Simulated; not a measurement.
**Effective masses and thermopower of AlN under load (space group F-43m)**

Data:

```
CELL_PARAMETERS angstrom
      0.00000     2.22521     2.22521
      2.22521     0.00000     2.22521
      2.22521     2.22521     0.00000
ATOMIC_POSITIONS crystal
  Al 0.00000 0.00000 0.00000
  N  0.25000 0.25000 0.25000
```

The numbers are results of r2SCAN with spin-orbit coupling, rigid bands (plane waves, PAW), not measurements. Condition of this run: hydrostatic pressure of -9 GPa (compression positive) (the target of the relaxation). Cell: cell and atoms relaxed with PBEsol, then loaded as said.

```json
{
 "band_gap": "3.89 eV",
 "electron conductivity mass (300 K, dilute)": "0.39 mₑ",
 "hole conductivity mass (300 K, dilute)": "1.45 mₑ",
 "effective density of states N_c (300 K)": "1.8e19 cm⁻³",
 "effective density of states N_v (300 K)": "4.8e20 cm⁻³",
 "density_of_states_mass_electrons": "0.79 mₑ",
 "density_of_states_mass_holes": "7.1 mₑ",
 "Seebeck coefficient, n-type 1e19 cm⁻³, 300 K": "-271 μV/K",
 "best n-type power factor at 300 K for τ = 10 fs (best axis; densities from 1e16 to 1e21 cm⁻³ tried, whether or not they can be reached)": "7.8 μW/(cm·K²) at 1e20 cm⁻³",
 "Seebeck coefficient, p-type 1e19 cm⁻³, 300 K": "540 μV/K"
}
```

Rigid bands; masses and Seebeck coefficients take one relaxation time τ for all states and one kind of carrier; polarons and phonon drag are left out. Geometry: cell and atoms relaxed with PBEsol.

AlN under load (space group F-43m) is not the form stable at room temperature and pressure; it is a metastable, high-pressure, high- or low-temperature or hypothetical form.
